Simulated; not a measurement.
# PbTiO3: response to strain

Start from PbTiO3 (space group P4mm, No. 99; a = 3.839 Å, c = 4.781 Å). Axes: x, y, z lie along a, b, c of the conventional cell.

Strains are applied to the cell and any free atomic positions relax; under biaxial strain the out-of-plane vector relaxes too; under stress the whole cell relaxes.

Level of theory: PBE/PAW, no SOC.

```csv
case,smallest direct gap,band gap,gap character
base,2.89 eV,1.97 eV,"indirect, X → Z"
"biaxial strain −0.61 %, plane normal [001], relaxed out of plane",2.84 eV,1.98 eV,"indirect, X → Z"
"biaxial strain +0.36 %, plane normal [001], relaxed out of plane",2.92 eV,1.96 eV,"indirect, X → Z"
isotropic strain −4.18 %,2.61 eV,1.69 eV,"indirect, X → Z"
isotropic strain −0.83 %,2.85 eV,1.92 eV,"indirect, X → Z"
"uniaxial stress, 8 GPa compression along z",1.62 eV,1.60 eV,"indirect, Z → Γ"
"uniaxial stress, 8 GPa tension along x",2.63 eV,1.93 eV,"indirect, X → Z"
```

With Pb present, leaving out spin-orbit coupling can change the band edges. Beyond what the load breaks, stability against distortions was not tested. The final runs are not spin-polarised. Under uniaxial stress, 8 GPa compression along z the cell changed shape so far that it is another structure. Labels are those of the standard path for the cell's own space group.
